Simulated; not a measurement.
**A computed series for Hf: response to strain**

Take Hf in the hcp (Mg type) structure (space group P6_3/mmc, No. 194; relaxed with 0.1 eV smearing) as the base.

```
CELL_PARAMETERS angstrom
      3.11736     0.00000     0.00000
     -1.55868     2.69972     0.00000
      0.00000     0.00000     4.95007
ATOMIC_POSITIONS crystal
  Hf 0.66667 0.33333 0.75000
  Hf 0.33333 0.66667 0.25000
```

Cartesian axes are those of the cell as printed.

Strains are applied to the cell and any free atomic positions relax.

The values are results of LDA/PAW, no spin-orbit coupling, not measurements.

Candidates:
(a) uniaxial strain ε_xx = +0.50 %
(b) uniaxial strain ε_xx = +3.00 %
(c) uniaxial strain ε_xx = +2.00 %

Notes on the quantities. energy relative to the base: free energy F.

**Question.** Order them by energy relative to the base, highest first.

**Answer.** (b) uniaxial strain ε_xx = +3.00 % (+10 meV/atom), (c) uniaxial strain ε_xx = +2.00 % (+4.6 meV/atom), (a) uniaxial strain ε_xx = +0.50 % (+0.3 meV/atom)

Whether these cells are dynamically stable was not tested. All final runs are without spin polarisation.
